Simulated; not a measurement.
Consider a 16-atom cell of (Al,Ga)(P,As) started in the zinc blende structure, site fractions Al 0.500, Ga 0.500, P 0.250, As 0.750, short-range order -0.17 among the nearest mixed sites of the first mixed sublattice (0 is random, a negative value favours unlike neighbours), space group P1 at the end. Its start:

```yaml
crystal:
  lattice:
    - [-0.00263, 5.67579, 5.67378]
    - [5.67127, -0.00024, 5.67139]
    - [5.67276, 5.67488, -0.00173]
  atoms:
    - { symbol: Al, position: [0.98497, 0.00436, 0.00836] }
    - { symbol: Ga, position: [0.00065, 0.00029, 0.50016] }
    - { symbol: Ga, position: [0.98475, 0.50425, 0.00697] }
    - { symbol: Ga, position: [0.99891, 0.50016, 0.49878] }
    - { symbol: Al, position: [0.51025, 0.99139, 0.00746] }
    - { symbol: Ga, position: [0.50700, 0.00378, 0.48507] }
    - { symbol: Al, position: [0.50850, 0.49167, 0.00961] }
    - { symbol: Al, position: [0.50633, 0.50510, 0.48540] }
    - { symbol: As, position: [0.13135, 0.12332, 0.12002] }
    - { symbol: As, position: [0.12639, 0.12273, 0.62912] }
    - { symbol: As, position: [0.13062, 0.62762, 0.11907] }
    - { symbol: As, position: [0.12747, 0.62370, 0.62616] }
    - { symbol: P, position: [0.62269, 0.12722, 0.12356] }
    - { symbol: As, position: [0.62125, 0.12758, 0.62929] }
    - { symbol: P, position: [0.62357, 0.62705, 0.12342] }
    - { symbol: As, position: [0.61883, 0.62305, 0.63193] }
```

The mixing enthalpy is taken against the end members in the zinc blende type, relaxed in the same cell and mesh, weighted by the products of the site fractions.

Values marked by level come from PBE (plane waves to 420 eV, PAW); PBE with spin-orbit coupling (plane waves to 420 eV, PAW). Geometries and values that name no level are of the first. Values not marked SOC have no spin–orbit coupling; PBE gaps are too small against experiment. Its k-point mesh 4×4×4, Fermi–Dirac width 0.01 eV.

```json
[
 {"end member": "AlP", "weight": "0.125", "volume per atom (Å³)": "20.91", "PBE gap (eV)": "1.63"},
 {"end member": "AlAs", "weight": "0.375", "volume per atom (Å³)": "23.52", "PBE gap (eV)": "1.51"},
 {"end member": "GaP", "weight": "0.125", "volume per atom (Å³)": "20.88", "PBE gap (eV)": "1.57"},
 {"end member": "GaAs", "weight": "0.375", "volume per atom (Å³)": "23.70", "PBE gap (eV)": "0.16"}
]
```

Q: Predict the alloy's volume, bond lengths, mixing enthalpy and gap.

A: The volume per atom is 22.87 Å³ and the As–Ga bonds (within 1.22 times the sum of covalent radii) is 2.471 Å on average, from 2.463 to 2.482 (14). The Al–As bonds (within 1.22 times the sum of covalent radii) is 2.475 Å on average, from 2.467 to 2.484 (10). The Al–P bonds (within 1.22 times the sum of covalent radii) comes out as 2.417 Å on average, from 2.404 to 2.423 (6), the Ga–P bonds (within 1.22 times the sum of covalent radii) is 2.414 Å on average, from 2.414 to 2.414 (2) and the mixing enthalpy per site of the first mixed sublattice is 11 meV. The departure of the mean lattice parameter from Vegard's line is under 0.15 %, inside the noise of the relaxations. The PBE gap over the mesh and listed points off it comes out as 1.02 eV and the PBE+SOC gap over the mesh and listed points off it is 0.94 eV.
